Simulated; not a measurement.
Start from HfO₂ in the fluorite structure (space group Fm-3m, No. 225; a = 5.098 Å). Axes: x, y, z lie along the cube axes.

Structures relaxed with PBE/PAW, spin-orbit coupling left out.

Base:

Simulated powder pattern, Cu Kα1, λ = 1.54056 Å (kinematic, ideal powder, no thermal factors, no anomalous dispersion; the 14 strongest lines at most, above 2 %, up to 2θ = 90°):

```json
[
 {"2θ (°)": "30.35", "I/Imax (%)": "100", "hkl": "(111)"},
 {"2θ (°)": "35.18", "I/Imax (%)": "34", "hkl": "(200)"},
 {"2θ (°)": "50.60", "I/Imax (%)": "51", "hkl": "(220)"},
 {"2θ (°)": "60.15", "I/Imax (%)": "45", "hkl": "(311)"},
 {"2θ (°)": "63.13", "I/Imax (%)": "9.7", "hkl": "(222)"},
 {"2θ (°)": "74.38", "I/Imax (%)": "7.8", "hkl": "(400)"},
 {"2θ (°)": "82.40", "I/Imax (%)": "19", "hkl": "(331)"},
 {"2θ (°)": "85.03", "I/Imax (%)": "14", "hkl": "(420)"}
]
```

After one change:

Simulated powder pattern, Cu Kα1, λ = 1.54056 Å (kinematic, ideal powder, no thermal factors, no anomalous dispersion; the 14 strongest lines at most, above 2 %, up to 2θ = 90°):

```
2θ (°)  I/Imax (%)
------  ----------
30.29          100
35.00           11
35.18           23
50.47           34
50.60           17
59.88           15
60.12           30
63.01          9.7
74.38          5.2
82.16           13
82.37          6.3
84.61          4.6
84.92          4.6
85.03          4.6
```

### Question
Which change produced these results?
A) uniaxial strain ε_zz = +0.50 %
B) uniaxial strain ε_zz = +1.00 %
C) uniaxial strain ε_zz = +1.50 %
D) uniaxial strain ε_zz = −1.00 %

### Answer
A, uniaxial strain ε_zz = +0.50 %. Its volume per atom is 11.09 Å³ against 11.04 Å³, and its space group is I4/mmm (No. 139).

Stability against distortions was not tested. This is not the structure that HfO2 has at room temperature and ambient pressure.
